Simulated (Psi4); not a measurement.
Psi4 1.11, MP2/cc-pvtz, freeze_core True: As2F4Ga2H4 ([F][Ga]([F])[AsH2].[F][Ga]([F])[AsH2]), 12 atoms. The geometry is a generated start, not the doubly AsH2-bridged dimer, and not checked to be a minimum at this level.

task: energy
method: mp2
basis: cc-pvtz
freeze_core: true
scf_type: df (default)
guess: auto, which took SAD (default)
diis_max_vecs: 10 (default)
scf_initial_accelerator: adiis (default)
e_convergence: 1e-08 (default)
d_convergence: 1e-08 (default)
basis functions: 348

On 4 threads. Build: conda-forge: OpenMP (LLVM), MKL, Libint2. Single runs; times are not shown.

Values of memory tried: 8 GB, 4 GB, 2 GB, 1 GB, 0.5 GB, 0.3 GB.

How low can the memory setting go, and what changes on the way?

It runs down to 0.3 GB, the lowest tried, with the same result. At 8 GB: SCF: fitted integrals in core. From 0.5 GB down: SCF: fitted integrals on disk.

```
memory                           path  peak memory
------  -----------------------------  -----------
8 GB    SCF: fitted integrals in core      2.6 GiB
4 GB    SCF: fitted integrals in core      2.6 GiB
2 GB    SCF: fitted integrals in core      2.4 GiB
1 GB    SCF: fitted integrals in core      2.5 GiB
0.5 GB  SCF: fitted integrals on disk      2.0 GiB
0.3 GB  SCF: fitted integrals on disk      2.0 GiB
```

Peak memory is the kernel's count for the largest process, libraries included and scratch files not. The peak passes the setting at 2 GB, 1 GB, 0.5 GB, 0.3 GB: it is no hard cap.
